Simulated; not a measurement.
A structure of (SrTiO3)6/(PbTiO3)4 cubic perovskite (001) superlattice on SrTiO3 (PbTiO3 held in this type, which need not be the stable form; untilted and non-polar, as the cell's symmetry holds it, where a distortion can lie lower) off equilibrium:

```yaml
crystal:
  lattice:
    - [3.93647, 0.00000, 0.00000]
    - [0.00000, 3.93647, 0.00000]
    - [0.00000, 0.00000, 39.56856]
  atoms:
    - { symbol: Sr, position: [0.00000, 0.00000, 0.00000] }
    - { symbol: O, position: [0.50000, 0.50000, 0.00000] }
    - { symbol: Ti, position: [0.50000, 0.50000, 0.04974] }
    - { symbol: O, position: [0.50000, 0.00000, 0.04974] }
    - { symbol: O, position: [0.00000, 0.50000, 0.04974] }
    - { symbol: Sr, position: [0.00000, 0.00000, 0.09949] }
    - { symbol: O, position: [0.50000, 0.50000, 0.09949] }
    - { symbol: Ti, position: [0.50000, 0.50000, 0.14923] }
    - { symbol: O, position: [0.50000, 0.00000, 0.14923] }
    - { symbol: O, position: [0.00000, 0.50000, 0.14923] }
    - { symbol: Sr, position: [0.00000, 0.00000, 0.19897] }
    - { symbol: O, position: [0.50000, 0.50000, 0.19897] }
    - { symbol: Ti, position: [0.50000, 0.50000, 0.24871] }
    - { symbol: O, position: [0.50000, 0.00000, 0.24871] }
    - { symbol: O, position: [0.00000, 0.50000, 0.24871] }
    - { symbol: Sr, position: [0.00000, 0.00000, 0.29845] }
    - { symbol: O, position: [0.50000, 0.50000, 0.29845] }
    - { symbol: Ti, position: [0.50000, 0.50000, 0.34820] }
    - { symbol: O, position: [0.50000, 0.00000, 0.34820] }
    - { symbol: O, position: [0.00000, 0.50000, 0.34820] }
    - { symbol: Sr, position: [0.00000, 0.00000, 0.39794] }
    - { symbol: O, position: [0.50000, 0.50000, 0.39794] }
    - { symbol: Ti, position: [0.50000, 0.50000, 0.44768] }
    - { symbol: O, position: [0.50000, 0.00000, 0.44768] }
    - { symbol: O, position: [0.00000, 0.50000, 0.44768] }
    - { symbol: Sr, position: [0.00000, 0.00000, 0.49742] }
    - { symbol: O, position: [0.50000, 0.50000, 0.49742] }
    - { symbol: Ti, position: [0.50000, 0.50000, 0.54717] }
    - { symbol: O, position: [0.50000, 0.00000, 0.54717] }
    - { symbol: O, position: [0.00000, 0.50000, 0.54717] }
    - { symbol: Pb, position: [0.00000, 0.00000, 0.59755] }
    - { symbol: O, position: [0.50000, 0.50000, 0.59755] }
    - { symbol: Ti, position: [0.50000, 0.50000, 0.64794] }
    - { symbol: O, position: [0.50000, 0.00000, 0.64794] }
    - { symbol: O, position: [0.00000, 0.50000, 0.64794] }
    - { symbol: Pb, position: [0.00000, 0.00000, 0.69833] }
    - { symbol: O, position: [0.50000, 0.50000, 0.69833] }
    - { symbol: Ti, position: [0.50000, 0.50000, 0.74871] }
    - { symbol: O, position: [0.50000, 0.00000, 0.74871] }
    - { symbol: O, position: [0.00000, 0.50000, 0.74871] }
    - { symbol: Pb, position: [0.00000, 0.00000, 0.79910] }
    - { symbol: O, position: [0.50000, 0.50000, 0.79910] }
    - { symbol: Ti, position: [0.50000, 0.50000, 0.84949] }
    - { symbol: O, position: [0.50000, 0.00000, 0.84949] }
    - { symbol: O, position: [0.00000, 0.50000, 0.84949] }
    - { symbol: Pb, position: [0.00000, 0.00000, 0.89987] }
    - { symbol: O, position: [0.50000, 0.50000, 0.89987] }
    - { symbol: Ti, position: [0.50000, 0.50000, 0.95026] }
    - { symbol: O, position: [0.50000, 0.00000, 0.95026] }
    - { symbol: O, position: [0.00000, 0.50000, 0.95026] }
```

Computed with PBE (plane waves to 420 eV, PAW). No spin–orbit coupling; the runs are not spin-polarised. Its k-point mesh 6×6×1, Fermi–Dirac width 0.01 eV.

Task: What forces act on the atoms (eV/Å, in the order given), and what is the pressure?

Result: 
```tsv
atom	Fx	Fy	Fz
Sr1	0.000	0.000	-0.055
O2	0.000	0.000	-0.035
Ti3	0.000	0.000	0.005
O4	0.000	0.000	0.002
O5	0.000	0.000	0.002
Sr6	0.000	0.000	-0.001
O7	0.000	0.000	-0.002
Ti8	0.000	0.000	0.000
O9	0.000	0.000	0.000
O10	0.000	0.000	0.000
Sr11	0.000	0.000	0.000
O12	0.000	0.000	0.000
Ti13	0.000	0.000	0.000
O14	0.000	0.000	0.000
O15	0.000	0.000	0.000
Sr16	0.000	0.000	0.000
O17	0.000	0.000	0.000
Ti18	0.000	0.000	0.000
O19	0.000	0.000	0.000
O20	0.000	0.000	0.000
Sr21	0.000	0.000	0.001
O22	0.000	0.000	0.002
Ti23	0.000	0.000	-0.005
O24	0.000	0.000	-0.002
O25	0.000	0.000	-0.002
Sr26	0.000	0.000	0.055
O27	0.000	0.000	0.035
Ti28	0.000	0.000	0.301
O29	0.000	0.000	-0.254
O30	0.000	0.000	-0.254
Pb31	0.000	0.000	0.060
O32	0.000	0.000	0.031
Ti33	0.000	0.000	-0.003
O34	0.000	0.000	-0.001
O35	0.000	0.000	-0.001
Pb36	0.000	0.000	0.000
O37	0.000	0.000	0.002
Ti38	0.000	0.000	0.000
O39	0.000	0.000	0.000
O40	0.000	0.000	0.000
Pb41	0.000	0.000	0.000
O42	0.000	0.000	-0.002
Ti43	0.000	0.000	0.003
O44	0.000	0.000	0.001
O45	0.000	0.000	0.001
Pb46	0.000	0.000	-0.060
O47	0.000	0.000	-0.031
Ti48	0.000	0.000	-0.301
O49	0.000	0.000	0.254
O50	0.000	0.000	0.254
```

Pressure: 0.73 GPa.
